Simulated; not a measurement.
Terminations of the (111) surface of fcc Ir, measured from the surface 'clean 1x1'. Atoms come from or go to: Co: hcp Co, ferromagnetic, Fe: bcc Fe, ferromagnetic, Ge: germanium, In: tetragonal indium, Ir: fcc Ir, Mn: fcc-type Mn, layered antiferromagnet, Mo: bcc Mo, Os: hcp Os, Rh: fcc Rh, Ta: bcc Ta, Ti: hcp Ti, W: bcc W. ΔE is the energy of forming the row's surface from that one (negative: more stable at these reservoirs); the vacuum level's shift is aligned on the shared bottom. No zero-point or thermal terms. These are constructed structures in small cells; real faces may alloy, dewet or reconstruct in larger ones, and not all known structures of the face are among them. Slabs of about 11 Å, Fermi-Dirac smearing of 0.1 eV. Bottom of the slabs: a bare face, its two planes held. Relaxed from the named starts with such symmetry as they have, on meshes of like density; energies extrapolated to zero smearing; spin only where a row says so; no spin-orbit coupling, no U. Brackets mark spin-polarised runs, whose order is one that fits the cell. A dash marks a value that is undefined for that row (no clear gap, or no work function of a gapped slab) or was not read reliably on its mesh.

Calculation: PBE (plane waves to 420 eV, PAW).

```csv
surface,atoms added per 1x1,ΔE per 1x1 (eV),shift of the vacuum level (eV),work function (eV)
a pseudomorphic layer of In in the other hollow,+1 In,0.12,-1.88,3.62
a pseudomorphic layer of Ti in the host's stacking,+1 Ti,…,-0.98,4.53
a pseudomorphic layer of Mo in the other hollow,+1 Mo,…,-0.38,5.12
a pseudomorphic layer of Os in the host's stacking,+1 Os,…,-0.05,5.44
a layer of Ta in place of the third plane,"-1 Ir, +1 Ta",-0.39,0.12,5.63
a pseudomorphic layer of Rh in the other hollow,+1 Rh,-0.03,-0.32,5.17
"a layer of Co in place of the third plane [spin, 1.5 μB a cell]","+1 Co, -1 Ir",…,0.00,5.49
a pseudomorphic layer of W in the host's stacking,+1 W,0.24,-0.10,5.42
a layer of Ti in place of the third plane,"-1 Ir, +1 Ti",-0.88,0.11,5.62
"a pseudomorphic layer of Fe in the other hollow [spin, 2.8 μB a cell]",+1 Fe,0.11,-0.93,4.57
a layer of Ge in place of the second plane,"+1 Ge, -1 Ir",0.05,-0.72,4.75
"a pseudomorphic layer of Mn in the other hollow [spin, 3.5 μB a cell]",+1 Mn,…,-1.08,4.41
```

### Question
Complete the blanks.

### Answer

- a pseudomorphic layer of Ti in the host's stacking, ΔE per 1x1 (eV): -0.44
- a pseudomorphic layer of Mo in the other hollow, ΔE per 1x1 (eV): 0.01
- a pseudomorphic layer of Os in the host's stacking, ΔE per 1x1 (eV): 0.34
- a layer of Co in place of the third plane [spin, 1.5 μB a cell], ΔE per 1x1 (eV): 0.15
- a pseudomorphic layer of Mn in the other hollow [spin, 3.5 μB a cell], ΔE per 1x1 (eV): 0.09
